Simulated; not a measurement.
Cell of ZrS2 on CaF2-ML (ZrS2 octahedral (1T); facing S atop F, held by symmetry; CaF2-ML a predicted or substrate-bound sheet, here free; layers strained to one cell), with its geometry taken from a PBE+D3(BJ) run:

```xyz
6
Lattice="3.5918 0.0000 0.0000 -1.7959 3.1106 0.0000 0.0000 0.0000 25.9000" Properties=species:S:1:pos:R:3 pbc="T T T"
F      1.7959     1.0369     8.9346
Ca     0.0000     0.0000     9.8981
F      0.0000     2.0737    10.8486
S      0.0000     2.0737    14.0232
Zr     0.0000     0.0000    15.5052
S      1.7959     1.0369    16.9903
```

Computed with HSE06 (plane waves to 420 eV, PAW). Spin–orbit coupling is left out. Its k-point mesh 9×9×1, Fermi–Dirac width 0.01 eV. HSE06 ran on meshes of its own (9×9×1); its edges and gaps are taken over the mesh and over extra points off it, mostly where PBE has its edges. A dipole correction is on.

**Question.** Give the plane-averaged electrostatic potential energy of an electron along the normal (the smooth PAW potential), about its mean over the cell, from 5 Å under the lowest atom to 5 Å over the highest.

**Answer.** (z (Å), V (eV)): (4.029, 3.43); (4.173, 3.43); (4.317, 3.43); (4.461, 3.43); (4.604, 3.43); (4.748, 3.43); (4.892, 3.43); (5.036, 3.43); (5.180, 3.43); (5.324, 3.43); (5.468, 3.43); (5.612, 3.43); (5.899, 3.43); (6.043, 3.43); (6.187, 3.43); (6.331, 3.43); (6.475, 3.43); (6.619, 3.43); (6.763, 3.42); (6.907, 3.42); (7.051, 3.41); (7.194, 3.40); (7.338, 3.39); (7.482, 3.36); (7.626, 3.31); (7.770, 3.22); (7.914, 3.07); (8.058, 2.82); (8.202, 2.40); (8.346, 1.14); (8.489, -0.78); (8.633, -2.68); (8.777, -4.36); (8.921, -5.66); (9.065, -6.80); (9.209, -7.76); (9.497, -9.31); (9.641, -10.08); (9.784, -11.01); (9.928, -11.29); (10.072, -10.67); (10.216, -9.83); (10.360, -9.20); (10.504, -8.41); (10.648, -7.50); (10.792, -6.41); (10.936, -5.18); (11.079, -3.69); (11.223, -1.86); (11.367, 0.10); (11.511, 1.79); (11.655, 2.54); (11.799, 2.81); (11.943, 3.01); (12.087, 3.09); (12.231, 3.13); (12.374, 3.09); (12.518, 3.01); (12.662, 2.83); (12.806, 2.54); (13.094, 1.29); (13.238, -0.02); (13.382, -1.93); (13.526, -4.02); (13.669, -5.70); (13.813, -6.81); (13.957, -7.55); (14.101, -8.09); (14.245, -8.48); (14.389, -8.67); (14.533, -8.58); (14.677, -8.62); (14.821, -9.48); (14.964, -11.35); (15.108, -13.60); (15.252, -15.56); (15.396, -16.80); (15.540, -17.07); (15.684, -16.30); (15.828, -14.66); (15.972, -12.48); (16.116, -10.30); (16.259, -8.86); (16.403, -8.46); (16.691, -8.56); (16.835, -8.27); (16.979, -7.81); (17.123, -7.19); (17.267, -6.30); (17.411, -4.93); (17.554, -3.00); (17.698, -0.89); (17.842, 0.78); (17.986, 1.83); (18.130, 2.47); (18.274, 2.87); (18.418, 3.12); (18.562, 3.28); (18.706, 3.38); (18.849, 3.44); (18.993, 3.48); (19.137, 3.50); (19.281, 3.52); (19.425, 3.53); (19.569, 3.53); (19.713, 3.54); (19.857, 3.54); (20.001, 3.54); (20.288, 3.54); (20.432, 3.54); (20.576, 3.54); (20.720, 3.54); (20.864, 3.54); (21.008, 3.54); (21.152, 3.54); (21.296, 3.54); (21.439, 3.54); (21.583, 3.54); (21.727, 3.54); (21.871, 3.54)
